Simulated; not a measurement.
Consider a periodic stack without vacuum, alpha quartz (0 0 1) on corundum (0 0 1) (film strained to the substrate, started from cuts of the bulks and a machine-learned relaxation; slabs Al12O18 and Si5O12, which can lie off the formulas): substrate slab Al12O18, film Si5O12, surface cells [[1, 0], [0, 1]] and [[1, 0], [0, 1]], film strained by -4.2 and -4.2 %, outermost planes Al/Al and O/O as cut, which need not be the usual terminations and can put a slab off its formula. Its structure, relaxed with PBE:

```yaml
crystal:
  lattice:
    - [4.80322, -0.00598, -0.24561]
    - [-2.40314, 4.16583, -0.05419]
    - [0.27804, -2.50653, 25.48490]
  atoms:
    - { symbol: Al, position: [0.93061, 0.97294, 0.11097] }
    - { symbol: Al, position: [0.55133, 0.24521, 0.04006] }
    - { symbol: Al, position: [0.25645, 0.63023, 0.10036] }
    - { symbol: Al, position: [0.64470, 0.36992, 0.18490] }
    - { symbol: O, position: [0.57935, 0.93410, 0.06754] }
    - { symbol: O, position: [0.22420, 0.25890, 0.06778] }
    - { symbol: O, position: [0.60086, 0.67885, 0.15234] }
    - { symbol: O, position: [0.28708, 0.98192, 0.15232] }
    - { symbol: O, position: [0.98339, 0.36490, 0.15233] }
    - { symbol: O, position: [0.90382, 0.61418, 0.06756] }
    - { symbol: Al, position: [0.71235, 0.46114, 0.29115] }
    - { symbol: Al, position: [0.32402, 0.72048, 0.20475] }
    - { symbol: Al, position: [0.03352, 0.11081, 0.27124] }
    - { symbol: Al, position: [0.42302, 0.85299, 0.35751] }
    - { symbol: O, position: [0.37324, 0.41698, 0.23848] }
    - { symbol: O, position: [0.98529, 0.72159, 0.23845] }
    - { symbol: O, position: [0.37270, 0.15623, 0.32444] }
    - { symbol: O, position: [0.06764, 0.46384, 0.32460] }
    - { symbol: O, position: [0.76140, 0.85083, 0.32448] }
    - { symbol: O, position: [0.67832, 0.10960, 0.23852] }
    - { symbol: Al, position: [0.47853, 0.92524, 0.46212] }
    - { symbol: Al, position: [0.10016, 0.20279, 0.37765] }
    - { symbol: Al, position: [0.81204, 0.59659, 0.45131] }
    - { symbol: Al, position: [0.17042, 0.32753, 0.52969] }
    - { symbol: O, position: [0.14403, 0.89249, 0.41046] }
    - { symbol: O, position: [0.76026, 0.20521, 0.41044] }
    - { symbol: O, position: [0.15411, 0.63262, 0.49605] }
    - { symbol: O, position: [0.83586, 0.95444, 0.49454] }
    - { symbol: O, position: [0.48573, 0.29819, 0.49063] }
    - { symbol: O, position: [0.45718, 0.58813, 0.41036] }
    - { symbol: Si, position: [0.72384, 0.38345, 0.62262] }
    - { symbol: Si, position: [0.35247, 0.57205, 0.77021] }
    - { symbol: Si, position: [0.24696, 0.98081, 0.69677] }
    - { symbol: O, position: [0.96654, 0.32640, 0.58806] }
    - { symbol: O, position: [0.39037, 0.88833, 0.74652] }
    - { symbol: O, position: [0.48975, 0.07071, 0.65081] }
    - { symbol: O, position: [0.50553, 0.44252, 0.57901] }
    - { symbol: O, position: [0.20385, 0.28213, 0.72028] }
    - { symbol: O, position: [0.89692, 0.68730, 0.67011] }
    - { symbol: Si, position: [0.86052, 0.55746, 0.84368] }
    - { symbol: Si, position: [0.35398, 0.19102, 0.91407] }
    - { symbol: O, position: [0.11691, 0.47355, 0.81735] }
    - { symbol: O, position: [0.50601, 0.18402, 0.97107] }
    - { symbol: O, position: [0.59172, 0.24126, 0.86734] }
    - { symbol: O, position: [0.70264, 0.65052, 0.79552] }
    - { symbol: O, position: [0.28721, 0.48927, 0.92824] }
    - { symbol: O, position: [0.02033, 0.85583, 0.89205] }
```

The relaxation was first prepared with a machine-learned potential and then finished with PBE. The structure is one local minimum, with the in-plane cell held and forces under 0.04 eV/Å; the film can end far from its bulk form.

Computed with PBE (plane waves to 420 eV, PAW). Scalar-relativistic, without spin–orbit coupling; the runs are not spin-polarised; PBE gaps are too small against experiment. Its k-point mesh 6×6×1, Fermi–Dirac width 0.05 eV.

Question: Work out the geometry of the two interfaces from the relaxed structure above.

Answer: 
```
Quantity                                                                                   Value
-------------------------------------------------------------------------------  ---------------
interface area                                                                           20.0 Å²
period                                                                                   25.34 Å
heights between the nearest atoms of the two slabs at the two interfaces         1.25 and 1.75 Å
Al–O contacts across the interfaces within 1.22 times the sum of covalent radii   3, mean 1.79 Å
```
